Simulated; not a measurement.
Here is the system:

```yaml
crystal:
  lattice:
    - [-1.66025, 1.66025, 5.64450]
    - [1.66025, -1.66025, 5.64450]
    - [1.66025, 1.66025, -5.64450]
  atoms:
    - { symbol: Nb, position: [0.75019, 0.75019, 0.00000] }
    - { symbol: Nb, position: [0.50019, 0.00019, 0.50000] }
    - { symbol: P, position: [0.33244, 0.33244, 0.00000] }
    - { symbol: P, position: [0.08244, 0.58244, 0.50000] }
```

Computed with r2SCAN, rigid bands (plane waves, PAW, scalar-relativistic). Condition of this run: functional r2SCAN on the same cell. Cell: cell and atoms relaxed with PBEsol.

Problem. Is this a good metal at this level?

Solution. No. No gap is resolved, and few carriers conduct, as in a semimetal or a zero-gap semiconductor. N(E_F) = 0.148 states/eV a cell at 300 K and the Drude plasma energy along the best axis is 1.43 eV, against 9 to 13 eV for Cu, Ag and Al at such levels.

Spin-orbit coupling is left out; it can open or close a small gap.

Structure: NbP (I4_1md), the known phase of this Weyl semimetal, with a computed cell.
